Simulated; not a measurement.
## Parameter sweep on GaAgSe2 (I-42d, 8 atoms in the cell)

```
CELL_PARAMETERS angstrom
     -2.94358     2.94358     5.45840
      2.94358    -2.94358     5.45840
      2.94358     2.94358    -5.45840
ATOMIC_POSITIONS crystal
  Ga 0.25000 0.75000 0.50000
  Ga 0.50000 0.50000 0.00000
  Ag 0.00000 0.00000 0.00000
  Ag 0.75000 0.25000 0.50000
  Se 0.59336 0.62500 0.46836
  Se 0.37500 0.84336 0.96836
  Se 0.15664 0.12500 0.53164
  Se 0.87500 0.40664 0.03164
```

Base run A: the program with LDA (PW92), default PAW files made with PBE, self-consistent single point.

Its settings: basis.ecutwfc = 420 eV; kpoints.mp_grid.grid = 4 4 4; hamiltonian.xc = lda; hamiltonian.pseudopotentials = {kind: paw} (the program's default PAW files); scf.occupations.method = gaussian; scf.occupations.width = 0.02 eV.

The starting cell comes from a database of computed structures (which also holds hypothetical and non-ambient phases and stackings), without a prior relaxation at this level. Its lattice was rescaled by a random factor within 2.5 % of one. The program's pressure includes its estimate of the finite-basis (Pulay) stress.

ΔF is the free energy per atom less that of run A. 

```csv
run,"scf.mixing.algorithm, scf.mixing.ndim",ΔF (meV/atom),pressure (GPa),largest force (eV/Å),gap on the mesh (eV),iterations
A,"default (the program chose MSR1), default",0.00,-0.33,0.411,0.293,8
B,"anderson, default",0.00,-0.33,0.411,0.293,8
C,"anderson, 1",0.00,-0.33,0.411,0.293,16
D,"broyden, default",0.00,-0.33,0.411,0.293,8
E,"broyden, 20",0.00,-0.33,0.411,0.293,8
F,"msr1, default",0.00,-0.33,0.411,0.293,8
G,"msr1, 1",0.00,-0.33,0.411,0.293,20
```

Runs B, C, D, E, F, G reached the same state as A (within 1 meV/atom). The fewest iterations to that state were 8 (A, B, D, E, F); the most were 20.

Keys are those of the program.
